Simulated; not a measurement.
Start of a relaxation of HfO2-1T on HfO2-1T:

```xyz
42
Lattice="8.5778 0.0000 0.0000 -4.2889 7.4286 0.0000 0.0000 0.0000 26.0600" Properties=species:S:1:pos:R:3 pbc="T T T"
O      1.8381     0.3537     9.0000
O      1.2254     3.5374     9.0000
O      0.6127     6.7211     9.0000
O      4.2889     2.4762     9.0000
O      3.6762     5.6599     9.0000
O      7.3524     1.4150     9.0000
O     -1.8381     4.5987     9.0000
Hf     0.0000     0.0000    10.2025
Hf    -0.6127     3.1837    10.2025
Hf    -1.2254     6.3674    10.2025
Hf     2.4508     2.1225    10.2025
Hf     1.8381     5.3061    10.2025
Hf     5.5143     1.0612    10.2025
Hf     4.9016     4.2449    10.2025
O      0.6127     1.7687    11.4050
O      0.0000     4.9524    11.4050
O      3.6762     0.7075    11.4050
O      3.0635     3.8912    11.4050
O      2.4508     7.0749    11.4050
O      6.1270     2.8299    11.4050
O     -3.0635     6.0136    11.4050
O      4.9016     5.6599    14.6550
O      6.7397     0.3537    14.6550
O     -1.2254     3.5374    14.6550
O     -0.6127     6.7211    14.6550
O      1.2254     1.4150    14.6550
O      1.8381     4.5987    14.6550
O      4.2889     2.4762    14.6550
Hf    -1.8381     5.3061    15.8575
Hf     0.0000     0.0000    15.8575
Hf     0.6127     3.1837    15.8575
Hf     1.2254     6.3674    15.8575
Hf     3.0635     1.0612    15.8575
Hf     3.6762     4.2449    15.8575
Hf     6.1270     2.1225    15.8575
O      5.5143     3.8912    17.0600
O      3.0635     6.0136    17.0600
O     -0.6127     1.7687    17.0600
O      0.0000     4.9524    17.0600
O     -2.4508     7.0749    17.0600
O      2.4508     2.8299    17.0600
O      4.9016     0.7075    17.0600
```

Calculation: PBE+D3(BJ) (plane waves to 420 eV, PAW). No spin–orbit coupling. Its k-point mesh 4×4×1, Fermi–Dirac width 0.01 eV. A dipole correction is on.

Held fixed: the whole cell; free forces relaxed under 0.02 eV/Å.

Task: What does it relax into, and how much energy is released?

Result: The energy falls by 11.841 eV, and the end has space group P321, which the start had and the run cannot lower; the largest move of an atom within the cell is 0.668 Å (O2).

```xyz
42
Lattice="8.5778 0.0000 0.0000 -4.2889 7.4286 0.0000 0.0000 0.0000 26.0600" Properties=species:S:1:pos:R:3 pbc="T T T"
O      1.8491     0.3539     9.6500
O      1.2229     3.5406     9.6683
O      0.6112     6.7174     9.6683
O      4.2889     2.4762     9.6554
O      3.6709     5.6503     9.6500
O      7.3467     1.4244     9.6500
O     -1.8342     4.5992     9.6683
Hf     0.0000     0.0000    10.5961
Hf    -0.6150     3.1848    10.6473
Hf    -1.2233     6.3688    10.6473
Hf     2.4508     2.1227    10.6284
Hf     1.8383     5.3036    10.6473
Hf     5.5141     1.0611    10.6284
Hf     4.9018     4.2448    10.6284
O      0.6079     1.7610    11.5886
O      0.0000     4.9524    11.6192
O      3.6761     0.7153    11.6092
O      3.0703     3.8874    11.6092
O      2.4599     7.0746    11.5886
O      6.1203     2.8259    11.6092
O     -3.0678     6.0217    11.5886
O      4.8968     5.6676    14.4714
O      6.7488     0.3540    14.4714
O     -1.2186     3.5412    14.4508
O     -0.6128     6.7133    14.4508
O      1.2211     1.4069    14.4714
O      1.8314     4.6027    14.4508
O      4.2889     2.4762    14.4408
Hf    -1.8382     5.3059    15.4316
Hf     0.0000     0.0000    15.4639
Hf     0.6129     3.1838    15.4316
Hf     1.2252     6.3675    15.4316
Hf     3.0656     1.0598    15.4127
Hf     3.6739     4.2438    15.4127
Hf     6.1272     2.1250    15.4127
O      5.5118     3.8880    16.3917
O      3.0578     6.0042    16.4100
O     -0.6180     1.7783    16.4100
O      0.0000     4.9524    16.4046
O     -2.4398     7.0747    16.4100
O      2.4548     2.8294    16.3917
O      4.9001     0.7112    16.3917
```
